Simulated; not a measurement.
The parent structure is Na in the bcc (W type) structure (space group Im-3m, No. 229; a = 4.197 Å). Axes: x, y, z lie along the cube axes.

The values are results of an electronic-structure code, PBE, PAW, cutoff 420 eV, no spin-orbit coupling, earlier PAW set, not measurements.

Base values:

```
Quantity                         Value
-----------------------------  -------
Shortest interatomic distance  3.635 Å
```

One thing is altered: a free-standing slab of 5 layers (5 atoms, 1 a layer) is cut normal to [110], with 15 Å of vacuum and the in-plane cell held at bulk.

Question: Estimate the effect on the excess energy per area of both faces.

Answer: The excess energy per area of both faces (slab less bulk energy over the cell's area: twice a surface energy) is 0.4 J/m² (uncertain by up to 0.06 J/m²).

Question: What happens to the change of the spacing d23 from its bulk value of 2.968 Å?

Answer: The change of the spacing d23 from its bulk value of 2.968 Å is -1.3 %.

Question: How does this affect the change of the spacing d12 from its bulk value of 2.968 Å?

Answer: The change of the spacing d12 from its bulk value of 2.968 Å amounts to -1.6 %.

Question: How does this affect the shortest interatomic distance?

Answer: The shortest interatomic distance falls by 0.0391 Å, from 3.635 Å to 3.595 Å.

Slab and bulk use different k-meshes, which limits the precision of the excess energy. Stability against distortions was not tested.
